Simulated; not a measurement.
# Effect of tensor shear ε_xz = −1.80 % on ZrN

The parent structure is ZrN in the rock salt structure (space group Fm-3m, No. 225; a = 4.5868 Å; relaxed with 0.1 eV smearing). Axes: x, y, z lie along the cube axes.

It is then changed as follows: tensor shear ε_xz = −1.80 % (engineering shear γ = -0.0360); the atoms relax in the strained cell.

The values are results of Kohn–Sham DFT with the r2SCAN functional, run with PAW and 500 eV plane waves, without spin-orbit coupling, earlier PAW set, not measurements. k-mesh 22×22×22 (Γ-centred); smearing 0.1 eV (Fermi–Dirac).

| quantity | base | changed | shift |
|---|---|---|---|
| volume per atom | 12.06 Å³ | 12.06 Å³ | 0.00 Å³ |
| shortest interatomic distance | 2.293 Å | 2.293 Å | 0.000 Å |
| energy relative to the base (free energy F) | 0 meV/atom | +6.3 meV/atom | +6.3 meV/atom |
| pressure (mean of the normal stresses, compression positive) | 0.0 GPa | 0.1 GPa | +0.1 GPa |
| band gap | zero | zero | – |
| stress (xx, yy, zz, yz, xz, xy; compression positive) | – | (0.1, 0.0, 0.1, 0.0, 4.6, 0.0) GPa | – |

Stability against distortions was not tested. The final runs are not spin-polarised. An odd electron count without spin: ZrN.
